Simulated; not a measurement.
We consider SiF4 (I-43m, No. 217, 5 atoms in the cell), described by PBEsol (plane waves, PAW).

Run with plane-wave cutoff 520 eV, 10×10×10 k mesh, Fermi–Dirac smearing 0.01 eV, scalar-relativistic PAW data made under PBE.

The cell has the measured lattice parameters. Conventional cell: a = 5.4586 Å, b = 5.4586 Å, c = 5.4586 Å, α = 90.00°, β = 90.00°, γ = 90.00°.

```
F4Si
1.0
   -2.72929     2.72929     2.72929
    2.72929    -2.72929     2.72929
    2.72929     2.72929    -2.72929
Si F
1 4
Cartesian
  0.00000   0.00000   0.00000
  1.82862   1.82862   1.82862
  0.90067   0.90067  -0.90067
  0.90067  -0.90067   0.90067
 -0.90067   0.90067   0.90067
```

List the 17 lowest band energies at Γ above −25 eV (eV, relative to the valence band maximum), grouping those that round alike.

At Γ: -21.38, -20.25 (×3), -4.67, -3.31 (×3), -1.13 (×2), -0.88 (×3), -0.55 (×3), 7.96.

Note: cell and atoms aren't relaxed at this level (largest force component 0.22 eV/Å, pressure 2.0 GPa).
